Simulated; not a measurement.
BeTe under load (space group I-4m2), PBEsol with spin-orbit coupling, rigid bands run with an electronic-structure code. Condition of this run: uniaxial stress zz = -1 GPa (compression positive) (the target of the relaxation). Band gap 1.49 eV, N_c = 1.66e19 cm⁻³ and N_v = 5.80e18 cm⁻³ at 300 K, conductivity masses along y (a = (0.00, 2.79, 2.84) Å; b = (2.79, 0.00, 2.84) Å; c = (2.79, 2.79, 0.00) Å) of 0.450 mₑ (electrons) and 0.386 mₑ (holes). Take k_BT = 0.02585 eV.

Problem. A film of it is 2 nm thick, with its normal along the direction named. Estimate the confinement energies in an infinite well.

Solution. ħ²π²/(2m t²) = 0.376 eV·nm²/(m/mₑ × t²) gives 209 meV for electrons and 244 meV for holes, so the gap would widen to about 1.94 eV. Finite barriers and nonparabolic bands lower this, and with several valleys or bands the heaviest mass along the normal sets the lowest level, not this average.

Problem. What built-in voltage has an abrupt junction with N_A = 1e16 and N_D = 1e18 cm⁻³, all dopants ionised?

Solution. V_bi = E_g/e − (k_BT/e) ln(N_c N_v/(N_A N_D)) = 1.49 − 0.02585 × 9.17 = 1.25 V, for the computed gap.

Problem. Find the intrinsic carrier density and the intrinsic Fermi level.

Solution. n_i = √(N_c N_v) exp(−E_g/2k_BT) = 9.81e18 × exp(−28.82) = 3.0e6 cm⁻³. The level lies (k_BT/2) ln(N_v/N_c) = -14 meV from mid-gap (positive towards the conduction band). Each 0.1 eV added to the gap lowers n_i by a factor of 6.9.

Rigid bands with the computed gap; masses take one relaxation time for all states.
